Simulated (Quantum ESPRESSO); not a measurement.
Quantum ESPRESSO is run on YH3O3 (P6_3, 14 atoms in the cell), and the run fails. The aim is a self-consistent single point with DFT, LDA (PW92), plane waves, PseudoDojo standard norm-conserving (LDA) pseudopotentials.

This input was run:

```fortran
&CONTROL
    calculation = 'scf',
    outdir = './work',
    pseudo_dir = './',
    tprnfor = .true.,
    tstress = .true.,
/
&SYSTEM
    ibrav = 4,
    A = 6.344655842,
    C = 3.497635000,
    nat = 14,
    ntyp = 3,
    ecutwfc = 85,
    occupations = 'fixed',
    nbnd = 40,
    input_dft = 'scan',
/
&ELECTRONS
    conv_thr = 1.0e-11,
/
ATOMIC_SPECIES
Y     88.9058  Y.upf
H      1.0080  H.upf
O     15.9990  O.upf
ATOMIC_POSITIONS {crystal}
Y     0.333333333    0.666666667    0.812690000
Y     0.666666667    0.333333333    0.312690000
H     0.861150000    0.719230000    0.850760000
H     0.141920000    0.861150000    0.350760000
H     0.280770000    0.141920000    0.850760000
H     0.138850000    0.280770000    0.350760000
H     0.858080000    0.138850000    0.850760000
H     0.719230000    0.858080000    0.350760000
O     0.690600000    0.604240000    0.808140000
O     0.086360000    0.690600000    0.308140000
O     0.395760000    0.086360000    0.808140000
O     0.309400000    0.395760000    0.308140000
O     0.913640000    0.309400000    0.808140000
O     0.604240000    0.913640000    0.308140000
K_POINTS {automatic}
4 4 7  0 0 0
```

Output, abridged:

```
 %%%%%%%%%%%%%%%%%%%%%%%%%%%%%%%%%%%%%%%%%%%%%%%%%%%%%%%%%%%%%%%%%%%%%%%%%%%%%%
     Error in routine set_dft_from_name (2):
     libxc needed for this functional
 %%%%%%%%%%%%%%%%%%%%%%%%%%%%%%%%%%%%%%%%%%%%%%%%%%%%%%%%%%%%%%%%%%%%%%%%%%%%%%

     stopping ...
```

From the messages shown, name the fault and mend the input.

The fault is a functional that needs a library missing from this build. The functional is available through Libxc alone, and this build has none. To fix it, remove `input_dft`, so that the LDA of the pseudopotential files is used. A build with Libxc would accept the line, but would run SCAN rather than the LDA aimed at. The program stopped before any SCF iteration.

An input that runs soundly differs in these lines (not the only fix; some lines may just follow from the change or write a value another way):
```diff
-    input_dft = 'scan',
```

With that input, the run converged in 12 iterations: free energy E − TS -5027.7851 eV; top of the valence band (on the code's own zero) 5.59 eV; gap on the k-point mesh 3.68 eV; pressure -6.43 GPa; largest force (vector length) 0.585 eV/Å (DFT, LDA (PW92), plane waves, PseudoDojo standard norm-conserving (LDA) pseudopotentials).

On the sound input: the starting cell comes from a database of computed structures (which also holds hypothetical and non-ambient phases and stackings), without a prior relaxation at this level. Its lattice was rescaled by a random factor within 2.5 % of one. With a pressure of about -6 GPa the cell is away from its equilibrium volume at this level.
